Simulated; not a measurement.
The program on MgBr6 (Cmmm, 7 atoms in the cell)

No slip was planted in this input, yet its SCF did not converge at the first settings. Method: DFT, PBEsol, plane waves, default PAW files made with PBE.

This input was run:

Input:
```yaml
crystal:
  lattice:
    - [5.53310500, -8.43901000, 0.00000000]
    - [5.53310500, 8.43901000, 0.00000000]
    - [0.00000000, 0.00000000, 52.55547000]
  atoms:
    - { symbol: Mg, position: [0.00000000, 0.00000000, 0.00000000] }
    - { symbol: Br, position: [0.00000000, 0.00000000, 0.25000000] }
    - { symbol: Br, position: [0.00000000, 0.00000000, 0.75000000] }
    - { symbol: Br, position: [0.25315000, 0.01035000, 0.00000000] }
    - { symbol: Br, position: [0.74685000, 0.98965000, 0.00000000] }
    - { symbol: Br, position: [0.01035000, 0.25315000, 0.00000000] }
    - { symbol: Br, position: [0.98965000, 0.74685000, 0.00000000] }
kpoints:
  mp_grid:
    grid: [2, 2, 1]
    shift: [0.5, 0.5, 0.5]
hamiltonian:
  xc: pbesol
  pseudopotentials:
    kind: paw
scf:
  occupations:
    method: fixed
output:
  forces: true
  eigenvalues: true
  stress: true
```

Log, with long lists cut:

```
SCF iter   1: F=—  HF=-18331.519274 eV  |F-HF|=—  |Δ(HF+E_count)|=         —  Δρ=7.49e-3  dr2=3.28e1  ethr=1.77e-3  ⟨swp⟩=5.0  Hψ=256  notcnv=0  defer=10
all-band conjugate gradients solve this SCF's bands
preconditioner: auto → Resta (q_TF=auto, 1.279 Å⁻¹)
SCF iter   2: F=—  HF=-18419.042402 eV  |F-HF|=—  |Δ(HF+E_count)|=    8.75e1  Δρ=3.41e-2  dr2=9.28e2  ethr=1.77e-3  ⟨swp⟩=16.5  Hψ=701  notcnv=0  defer=11  recentre
SCF iter   3: F=—  HF=-18330.564262 eV  |F-HF|=—  |Δ(HF+E_count)|=    8.85e1  Δρ=1.21e-2  dr2=4.18e1  ethr=1.77e-3  ⟨swp⟩=3.5  Hψ=185  notcnv=0  defer=10
   [... lines left out ...]
SCF iter  99: F=—  HF=-18328.943964 eV  |F-HF|=—  |Δ(HF+E_count)|=   2.94e-3  Δρ=5.04e-3  dr2=1.10e0  ethr=1.77e-3  ⟨swp⟩=7.0  Hψ=260  notcnv=0
SCF iter 100: F=—  HF=-18328.943357 eV  |F-HF|=—  |Δ(HF+E_count)|=   6.06e-4  Δρ=5.03e-3  dr2=1.09e0  ethr=1.77e-3  ⟨swp⟩=6.0  Hψ=180  notcnv=0
Error: did not converge after 100 iterations: dr2 = 1.09e0 (threshold 1.00e-7), under the density mixer `msr1`, which `scf.mixing.algorithm: auto` chose by the deck's other keys (type `scf.mixing.algorithm: msr1` to keep it); at k-index 1, counted from 0 in this SCF's own list of k-points, the highest band that the last eigensolve's fill by count filled, -7.007857 eV, and the lowest that it left empty, -7.007857 eV, lay 4.192e-11 eV apart, the closest at any k-point: where those lie closer than the levels still move from one iteration to the next, and no symmetry of the run holds them equal, such a fill need not settle, and opposed starting moments at zero total moment, or else a [...]
```

**Question.** Which changes of the SCF settings fix it?

**Answer.** This is not unique; one that fits is Convergence came with: scf.occupations.method: fixed → fermi_dirac; scf.occupations.width: default → 0.2 eV.

```
change                                                                                       ending  iterations  energy (eV/atom)  net moment (μB/atom)
------------------------------------------------------------------------------------  -------------  ----------  ----------------  --------------------
scf.mixing.preconditioner: default → local_kerker                                     not converged         100                 –                     –
scf.algorithm: default → direct_min                                                   not converged         100                 –                     –
scf.mixing.algorithm: default → anderson; scf.mixing.beta: default → 1                not converged         100                 –                     –
scf.self_checks: default → high                                                       not converged         100                 –                     –
scf.occupations.method: fixed → fermi_dirac; scf.occupations.width: default → 0.2 eV      converged          18        -2618.6382                     –
```

The starting cell comes from a database of computed structures (which also holds hypothetical and non-ambient phases and stackings), without a prior relaxation at this level. Two of its Br atoms (at z = 0.25 and 0.75) stand alone, far from all others, with open p shells. All runs were without spin polarisation, so the smearing gives a converged non-magnetic state, not the ground state, in which lone Br atoms carry unpaired spins. The energy is the free energy, with the smearing's entropy term.
